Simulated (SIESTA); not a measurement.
Input and output of a relaxation of cell and atoms for Mg₂NiH₄ (Imm2, 7 atoms in the cell) (SIESTA).

Method of the run: SIESTA with LDA PW92, numerical atomic orbitals TZP, PseudoDojo LDA standard norm-conserving potentials (rewritten from UPF to PSML).

```xyz
7
Lattice="-2.2626 3.1646 2.2918 2.2626 -3.1646 2.2918 2.2626 3.1646 -2.2918" Properties=species:S:1:pos:R:3 pbc="T T T"
Mg     0.0000     1.5844     2.3344
Mg     2.2626     1.5801     0.0426
Ni     0.0000     0.0000     0.1762
H      2.2626    -1.6959     2.0562
H      2.2626     1.6959     2.0562
H      3.3421     0.0000     1.1774
H      1.1831     0.0000     1.1774
```

Reference input (self-consistent single point, DFT, LDA PW92, numerical atomic orbitals TZP, PseudoDojo LDA standard norm-conserving potentials (rewritten from UPF to PSML)): XC.functional = LDA; XC.authors = PW92; potentials = PseudoDojo LDA standard; PAO.BasisSize = TZP; PAO.EnergyShift = 0.01 Ry; MeshCutoff = 300 Ry; kgrid.MonkhorstPack = 7 7 7; OccupationFunction = FD; ElectronicTemperature = 580.23 K; MaxSCFIterations = 150; SCF.Mixer.Method = Pulay; SCF.Mixer.Weight = 0.1. This run's input differs from it in these lines:

```diff
@@ -47,2 +47,7 @@
 Diag.ParallelOverK           true
+MD.TypeOfRun                 Broyden
+MD.Steps                     40
+MD.MaxForceTol               0.02 eV/Ang
+MD.VariableCell              true
+MD.MaxStressTol              0.05 GPa
 WriteForces                  true
```

Output, abridged:

```
        iscf     Eharris(eV)        E_KS(eV)     FreeEng(eV)     dDmax    Ef(eV) dHmax(eV)
   scf:    1    -7777.913135    -7829.033518    -7829.033679  1.542294 -2.713792 32.073974
   scf:    2    -7854.039683    -7848.737254    -7848.737272  0.393088 -3.900027  4.775636
   scf:    3    -7849.435998    -7849.138796    -7849.138819  0.039286 -3.948959  4.252391
   scf:    4    -7849.805236    -7849.630984    -7849.631342  0.138992 -3.802477  1.994830
   scf:    5    -7848.503914    -7849.392417    -7849.392870  0.086057 -3.580385  4.130860
   [... 4 lines left out ...]
   scf:   10    -7849.721233    -7849.721241    -7849.721626  0.000705 -3.740428  0.007114
   scf:   11    -7849.721242    -7849.721242    -7849.721627  0.000077 -3.740386  0.001642
   scf:   12    -7849.721241    -7849.721241    -7849.721627  0.000041 -3.740341  0.000394
   scf:   13    -7849.721241    -7849.721241    -7849.721627  0.000007 -3.740331  0.000837
SCF Convergence by DM+H criterion
max |DM_out - DM_in|         :     0.0000066915
max |H_out - H_in|      (eV) :     0.0008367126
SCF cycle converged after 13 iterations

Using DM_out to compute the final energy and forces

siesta: E_KS(eV) =            -7849.7212

siesta: E_KS - E_eggbox =     -7849.7212

siesta: Atomic forces (eV/Ang):
     1   -0.002701   -0.014198   -0.033827
     2    0.001812    0.013890   -0.036333
     3   -0.002050    0.004245    0.267781
     4    0.000514   -0.333544    0.108833
     5   -0.000853    0.334385    0.110354
     6    0.316202   -0.000127   -0.207430
     7   -0.312496   -0.000265   -0.204251
   Tot    0.000428    0.004386    0.005127
   Max    0.334385
   Res    0.169603    sqrt( Sum f_i^2 / 3N )
   Max    0.334385    constrained

   [... lines left out ...]
siesta: Pressure (static):        -35.78131208  kBar
siesta: Pressure (total):        -35.78131208  kBar
No target stress found, assuming hydrostatic MD.TargetPressure.
Target stress (kBar)
outcell: Cell volume (Ang**3)        :     63.4531
        iscf     Eharris(eV)        E_KS(eV)     FreeEng(eV)     dDmax    Ef(eV) dHmax(eV)
siesta: Pressure (static):          0.03053204  kBar
siesta: Pressure (total):          0.03053204  kBar
outcell: Cell volume (Ang**3)        :     63.4531
siesta: FreeEng =     -7849.759867
   [... lines left out ...]
siesta:    -0.000261   -0.000009   -0.000020
siesta:    -0.000009   -0.000061    0.000004
siesta:    -0.000020    0.000004    0.000264

siesta: Cell volume =         63.453073 Ang**3

siesta: Pressure (static):
siesta:                Solid            Molecule  Units
siesta:           0.00000021         -0.00000136  Ry/Bohr**3
siesta:           0.00001906         -0.00012468  eV/Ang**3
siesta:           0.03053204         -0.19975645  kBar
```

The run converged. 

Summary of the result:
```
Item                                                                                                           Value
------------------------------------------------  ------------------------------------------------------------------
Free energy E − TS                                                                                     -7849.7599 eV
Top of the valence band (on the code's own zero)                                                            -3.89 eV
Gap on the k-point mesh                                                                                      0.25 eV
Pressure                                                                                                    0.00 GPa
Largest force (vector length)                                                                             0.011 eV/Å
Final cell                                        a = 4.469 Å, b = c = 4.470 Å, α = 120.14°, β = 90.66°, γ = 119.14°
Final volume per atom                                                                                        9.06 Å³
Relaxation steps                                                                                                  13
```

The starting cell comes from a database of computed structures (which also holds hypothetical and non-ambient phases and stackings), without a prior relaxation at this level. Spin polarisation is off. Values carry the incompleteness of an atom-centred basis.

Cost on one core of a shared machine: roughly 6 min.
